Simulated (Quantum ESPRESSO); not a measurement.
A user runs Quantum ESPRESSO on TeHO3 (Pna2_1, 40 atoms in the cell) and asks whether the run is sound. The aim is a self-consistent single point with DFT, PBEsol, plane waves, GBRV 1.5 ultrasoft (PBESOL) pseudopotentials.

Cell that was meant: a = 11.7131 Å, b = 8.4300 Å, c = 4.9755 Å, α = 90.00°, β = 90.00°, γ = 90.00°.

Part of the input:

```fortran
H      1.0080  h_pbesol_v1.4.uspp.F.UPF
O     15.9990  o_pbesol_v1.2.uspp.F.UPF
ATOMIC_POSITIONS crystal
Te    0.8890000000    0.9500000000    0.9810000000
Te    0.1110000000    0.0500000000    0.4810000000
Te    0.6110000000    0.4500000000    0.4810000000
Te    0.3890000000    0.5500000000    0.9810000000
Te    0.6020000000    0.8280000000    0.8480000000
Te    0.3980000000    0.1720000000    0.3480000000
Te    0.8980000000    0.3280000000    0.3480000000
Te    0.1020000000    0.6720000000    0.8480000000
H     0.6260000000    0.0120000000    0.4810000000
H     0.3740000000    0.9880000000    0.9810000000
H     0.8740000000    0.5120000000    0.9810000000
H     0.1260000000    0.4880000000    0.4810000000
H     0.8200000000    0.8200000000    0.4050000000
H     0.1800000000    0.1800000000    0.9050000000
H     0.6800000000    0.3200000000    0.9050000000
H     0.3200000000    0.6800000000    0.4050000000
O     0.7600000000    0.9520000000    0.7480000000
O     0.2400000000    0.0480000000    0.2480000000
O     0.7400000000    0.4520000000    0.2480000000
O     0.2600000000    0.5480000000    0.7480000000
O     0.5590000000    0.9460000000    0.5240000000
O     0.4410000000    0.0540000000    0.0240000000
O     0.9410000000    0.4460000000    0.0240000000
O     0.0590000000    0.5540000000    0.5240000000
O     0.1680000000    0.8550000000    0.6620000000
O     0.8320000000    0.1450000000    0.1620000000
O     0.3320000000    0.3550000000    0.1620000000
O     0.6680000000    0.6450000000    0.6620000000
O     0.0210000000    0.9130000000    0.2320000000
O     0.9790000000    0.0870000000    0.7320000000
O     0.4790000000    0.4130000000    0.7320000000
O     0.5210000000    0.5870000000    0.2320000000
O     0.9430000000    0.7640000000    0.7910000000
O     0.0570000000    0.2360000000    0.2910000000
O     0.5570000000    0.2640000000    0.2910000000
O     0.4430000000    0.7360000000    0.7910000000
O     0.7950000000    0.8210000000    0.2170000000
```

The program printed (abridged):

```
     Message from routine setup:
     using ibrav=0 with symmetry is DISCOURAGED, use correct ibrav instead
     G-vector sticks info
   [... lines left out ...]
        k(    6) = (  -0.5000000   0.0000000   0.7847146), wk =   0.3333333
        k(    7) = (  -0.5000000  -0.6947299   0.0000000), wk =   0.1666667
        k(    8) = (  -0.5000000  -0.6947299   0.7847146), wk =   0.3333333

     Dense  grid:   158363 G-vectors     FFT dimensions: ( 100,  72,  48)

     Smooth grid:   113225 G-vectors     FFT dimensions: (  90,  72,  40)

     Initial potential from superposition of free atoms

     starting charge     199.9983, renormalised to     200.0000
     Self-consistent Calculation

     iteration #  1     ecut=    40.00 Ry     beta= 0.70

     total energy              =    -988.03489279 Ry
     estimated scf accuracy    <      10.37825313 Ry

     iteration #  2     ecut=    40.00 Ry     beta= 0.70

     total energy              =    -990.84657359 Ry
     estimated scf accuracy    <      12.20776631 Ry

     iteration #  3     ecut=    40.00 Ry     beta= 0.70

     total energy              =    -992.78730864 Ry
     estimated scf accuracy    <       0.44407727 Ry

   [... 13 blocks of this kind left out ...]

     iteration # 17     ecut=    40.00 Ry     beta= 0.70

     total energy              =    -993.00106566 Ry
     estimated scf accuracy    <          1.6E-10 Ry

     iteration # 18     ecut=    40.00 Ry     beta= 0.70
     End of self-consistent calculation

     highest occupied, lowest unoccupied level (ev):     3.8893    5.8622

!    total energy              =    -993.00106566 Ry
     estimated scf accuracy    <          3.9E-11 Ry

     convergence has been achieved in  18 iterations

     Forces acting on atoms (cartesian axes, Ry/au):

     atom    1 type  1   force =     0.02519352    0.01927474    0.01856397
     atom    2 type  1   force =    -0.02519352   -0.01927474    0.01856397
     atom    3 type  1   force =    -0.02519352    0.01927474    0.01856397
     atom    4 type  1   force =     0.02519352   -0.01927474    0.01856397
     atom    5 type  1   force =     0.00691406    0.00849907    0.03973556
   [... 31 lines left out ...]
   [... lines left out ...]

     Total force =     0.214865     Total SCF correction =     0.000007

          total   stress  (Ry/bohr**3)                   (kbar)     P=       47.92
   0.00033643   0.00000000   0.00000000           49.49        0.00        0.00
   0.00000000   0.00031247   0.00000000            0.00       45.97        0.00
   0.00000000   0.00000000   0.00032838            0.00        0.00       48.31

   JOB DONE.
```

Q: Is this run sound? If not, what is wrong?

A: The run is not sound. The fault is the precision of the structure: the positions are typed to only 3 decimals. The rounding keeps the symmetry here (4 operations and 8 k-points, as with the unrounded positions), but it moves the atoms slightly, and in stiff bonds small shifts change the forces and stress noticeably. To fix it, type the positions with all the decimals of the source structure (5 here). The run converged in 18 iterations without an error; against the sound input the free energy stays essentially unchanged (within 1 meV/atom), the pressure goes from 4.65 to 4.79 GPa, the largest force goes from 1.113 to 1.187 eV/Å and the gap on the mesh goes from 1.949 to 1.973 eV.

On the sound input: the starting cell comes from a database of computed structures (which also holds hypothetical and non-ambient phases and stackings), without a prior relaxation at this level. Spin-orbit coupling is off. With a pressure of about 5 GPa the cell is away from its equilibrium volume at this level. Forces in this geometry exceed 1 eV/Å.
